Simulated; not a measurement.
## GaSe, response to strain

The reference is GaSe in the beta-GaS type structure (space group P6_3/mmc, No. 194; a = 3.769 Å, c = 15.960 Å; layered, stacked along the Cartesian z axis). Axes: x lies along a and z along c of the hexagonal cell.

Strains are applied to the cell and any free atomic positions relax; under biaxial strain the out-of-plane vector relaxes too; under stress the whole cell relaxes.

All numbers come from PBE-D3(BJ), scalar-relativistic without spin-orbit coupling.

```csv
change,gap character,space group,band gap,shortest interatomic distance
base,direct at Γ,P6_3/mmc (No. 194),0.87 eV,4.618 bohr
"biaxial strain −2.15 %, plane normal [001], relaxed out of plane",[?],P6_3/mmc (No. 194),1.22 eV,4.610 bohr
"biaxial strain +0.48 %, plane normal [001], relaxed out of plane",direct at Γ,P6_3/mmc (No. 194),0.76 eV,4.619 bohr
"biaxial strain +0.69 %, plane normal [001], relaxed out of plane",direct at Γ,P6_3/mmc (No. 194),0.71 eV,4.620 bohr
uniaxial strain ε_yy = +4.11 %,direct at Γ,Cmcm (No. 63),0.47 eV,[?]
uniaxial strain ε_yy = +5.94 %,direct at Γ,Cmcm (No. 63),0.31 eV,4.641 bohr
"uniaxial stress, 5 GPa compression along x","indirect, Γ → S",Cmcm (No. 63),[?],4.610 bohr
```

Question: Some entries are withheld; estimate them.

Answer: 
- biaxial strain −2.15 %, plane normal [001], relaxed out of plane, gap character: indirect, Γ → M
- uniaxial strain ε_yy = +4.11 %, shortest interatomic distance: 4.633 bohr
- uniaxial stress, 5 GPa compression along x, band gap: 1.08 eV

Stability under load was not tested beyond the relaxation. k-point labels follow each cell's own Brillouin zone.
